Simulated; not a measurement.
# HgSe: Hg → Pb

Take HgSe in the zinc blende structure (space group F-43m, No. 216; a = 6.1333 Å) as the base.

Now apply this change: full substitution Hg → Pb; the structure is relaxed again.

Calculations: DFT with PBEsol, PAW potentials and a 420 eV plane-wave cutoff, without spin-orbit coupling. Γ-centred 9×9×9 mesh, Fermi–Dirac width 0.05 eV.

The volume per atom rises by 10.19 Å³ (28.84 Å³ → 39.03 Å³) and the lattice parameter a increases by 0.651 Å, from 6.133 Å to 6.784 Å. The space group stays F-43m (No. 216) and the shortest interatomic distance rises by 0.282 Å (2.656 Å → 2.938 Å). The band gap changes from zero to 0.47 eV and the gap character becomes indirect, W → X (base: absent). The electron mass comes out as 1.9 mₑ along k, 0.35 mₑ across (at X).

Spin-orbit coupling, missing from the scalar runs, can matter with Hg and Pb. Effective masses come from finite differences of ±0.01 Å⁻¹. Along k means along the line from Γ to the band edge. No phonon test of stability was made. As relaxed here, PbSe is a hypothetical phase, not in the database extracts checked. The final runs are not spin-polarised. The zero or small gap of HgSe can change with the level of theory.
